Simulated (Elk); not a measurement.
```yaml
crystal:
  lattice:
    - [2.94115, 0.00000, 0.00000]
    - [0.00000, 2.94115, 0.00000]
    - [0.00000, 0.00000, 2.94115]
  atoms:
    - { symbol: Zn, position: [0.50000, 0.50000, 0.51700] }
    - { symbol: Cu, position: [0.00000, 0.00000, 0.00000] }
```

Method of the run: Elk 10.2.4 with PBE, all-electron FP-LAPW, Elk's shipped species files, APW+lo basis with extra local orbitals.

The set-up and first iterations of an Elk log for CuZn (P4mm, 2 atoms in the cell):

```
│ Elk code version 10.2.4 │

All units are atomic (Hartree, Bohr, etc.)

│ Ground-state run starting from atomic densities │

Lattice vectors :
   5.557967993       0.000000000       0.000000000
   0.000000000       5.557967993       0.000000000
   0.000000000       0.000000000       5.557967993

Unit cell volume      :    171.6912349
Brillouin zone volume :    1.444745934

Muffin-tin inner radius fraction :   0.1000000000E-01

Nuclei treated as point charges

Species :    1 (Zn)
 parameters loaded from : Zn.in
 name : zinc
 nuclear charge    :   -30.00000000
 electronic charge :    30.00000000
 atomic mass :    119233.3129
 muffin-tin radius :    2.232000000
 number of radial points in muffin-tin :    999
 atomic positions (lattice), magnetic fields (Cartesian) :
   1 :   0.00000000  0.00000000  0.00000000    0.00000000  0.00000000  0.00000000

Species :    2 (Cu)
 parameters loaded from : Cu.in
 name : copper
   [... lines left out ...]
Maximum |G+k| for APW functions       :    3.360215054
Maximum (1/2)|G+k|²                   :    5.645522604
Maximum |G| for potential and density :    18.00000000
 potential will be trimmed for |G| > 2 gkmax
Constant for pseudocharge density :   10
Radial integration step length :    2

G-vector grid sizes :     32    32    32
Number of G-vectors :    16879

Maximum angular momentum used for
 APW functions                      :   10
 outer part of muffin-tin           :    8
 inner part of muffin-tin           :    4

Total nuclear charge    :   -59.00000000
Total core charge       :    24.00000000
Total valence charge    :    35.00000000
Total excess charge     :    0.000000000
Total electronic charge :    59.00000000

Effective Wigner radius, rₛ :   0.8856643583

Number of empty states         :    8
Total number of valence states :   26
Total number of core states    :   24

Conduction state local-orbitals added automatically
Total number of local-orbitals :  228

Exchange-correlation functional :     20     0     0
 Perdew-Burke-Ernzerhof, Phys. Rev. Lett. 77, 3865 (1996)
 gradient requirement :    1
 generalised gradient approximation (GGA)

Smearing type :    3
 Fermi-Dirac
Smearing width :   0.3674930000E-02
Effective electronic temperature (K) :    1160.451112

Mixing type :    3
 Broyden mixing, J. Phys. A: Math. Gen. 17, L317 (1984)

Kohn-Sham potential initialised from atomic data
│ Self-consistent loop started │
│ Loop number : 1 │
 total energy                :     -3437.30890850
│ Loop number : 2 │
 total energy                :     -3438.31092860
RMS change in Kohn-Sham potential (target) :   0.3123030082     (  0.3700000000E-15)
Absolute change in total energy (target)   :    1.002020106     (  0.3700000000E-13)
│ Loop number : 3 │
 total energy                :     -3440.58284121
RMS change in Kohn-Sham potential (target) :   0.2742937403     (  0.3700000000E-15)
Absolute change in total energy (target)   :    2.522417629     (  0.3700000000E-13)
│ Loop number : 4 │
 total energy                :     -3441.42882679
RMS change in Kohn-Sham potential (target) :   0.2483204525     (  0.3700000000E-15)
Absolute change in total energy (target)   :    1.476589993     (  0.3700000000E-13)
│ Loop number : 5 │
 total energy                :     -3444.87377384
RMS change in Kohn-Sham potential (target) :   0.1655652531     (  0.3700000000E-15)
Absolute change in total energy (target)   :    3.814094550     (  0.3700000000E-13)
│ Loop number : 6 │
 total energy                :     -3448.59117176
RMS change in Kohn-Sham potential (target) :   0.6498858065E-01 (  0.3700000000E-15)
Absolute change in total energy (target)   :    4.670921550     (  0.3700000000E-13)
│ Loop number : 7 │
 total energy                :     -3450.83661414
RMS change in Kohn-Sham potential (target) :   0.9139586220E-02 (  0.3700000000E-15)
   [... lines left out ...]
```

Problem. Will this run converge, and how will it end?

Solution. The run ended unconverged after 100 iterations. The energy target is finer than double precision can resolve for a total energy of this size, and the changes level off far above both targets. The total energy itself had settled, so the run missed its thresholds but did not diverge. The band gaps that Elk estimates at the end are only spacings between levels on the coarse k-mesh: CuZn is a metal. The log goes on:

```
 total energy                :     -3451.18276221
RMS change in Kohn-Sham potential (target) :   0.1594945147E-08 (  0.3700000000E-15)
   [... lines left out ...]
RMS change in Kohn-Sham potential (target) :   0.1637536572E-08 (  0.3700000000E-15)
Absolute change in total energy (target)   :   0.5858055374E-08 (  0.3700000000E-13)
│ Loop number : 98 │
 total energy                :     -3451.18276221
RMS change in Kohn-Sham potential (target) :   0.1571112671E-08 (  0.3700000000E-15)
Absolute change in total energy (target)   :   0.5187757779E-08 (  0.3700000000E-13)
│ Loop number : 99 │
 total energy                :     -3451.18276222
RMS change in Kohn-Sham potential (target) :   0.1610392247E-08 (  0.3700000000E-15)
Absolute change in total energy (target)   :   0.6954905984E-08 (  0.3700000000E-13)
│ Loop number : 100 │
Reached self-consistent loops maximum

Energies :
 Fermi                       :     0.286906444344
 total energy                :     -3451.18276221

Density of states at Fermi energy :    15.22449028
 (states/Hartree/unit cell)

Estimated indirect band gap :   0.2669645195E-01
 from k-point     22 to k-point     24
Estimated direct band gap   :   0.7577081909E-01
 at k-point     30

Charges :
 core                        :    24.00000000
 valence                     :    35.00000000
 interstitial                :    2.448615704
 muffin-tins (core leakage)
  species :    1 (Zn)
   atom    1                 :    28.66264508     (  0.2182653345E-03)
  species :    2 (Cu)
   atom    1                 :    27.88873921     (  0.4015465391E-03)
 total in muffin-tins        :    56.55138430
 total calculated charge     :    58.99930184
 total charge                :    59.00000000
 error                       :   0.6981610241E-03

│ Self-consistent loop stopped │

   [... lines left out ...]
   IBS                       :     0.00000000    0.00000000   -0.03009504
   total force               :     0.00000000    0.00000000   -0.00492220
   total magnitude           :     0.00492220
 species :    2 (Cu)
  atom :    1
   Hellmann-Feynman          :    -0.00000000    0.00000000    0.00711830
   IBS                       :     0.00000000    0.00000000   -0.00219610
   total force               :     0.00000000    0.00000000    0.00492220
   total magnitude           :     0.00492220
```

The starting cell has typed, rounded lattice constants, without a prior relaxation at this level. Its lattice was rescaled by up to half a per cent. One atom was moved a little off its site on purpose. Values depend on the basis (sphere radii, cutoffs, local orbitals), which need not be converged.

The run was DFT, PBE, all-electron FP-LAPW, Elk's shipped species files, APW+lo basis with extra local orbitals. Main settings of its input:

xctype: 20
rgkmax: 7.5
swidth: 0.00367493 Ha
ngridk: 5 5 5
tforce: true
gmaxvr: 18 1/bohr
lmaxapw: 10
lmaxo: 8
nxlo: 2
lorbcnd: true
lradstp: 2
nrmtscf: 2
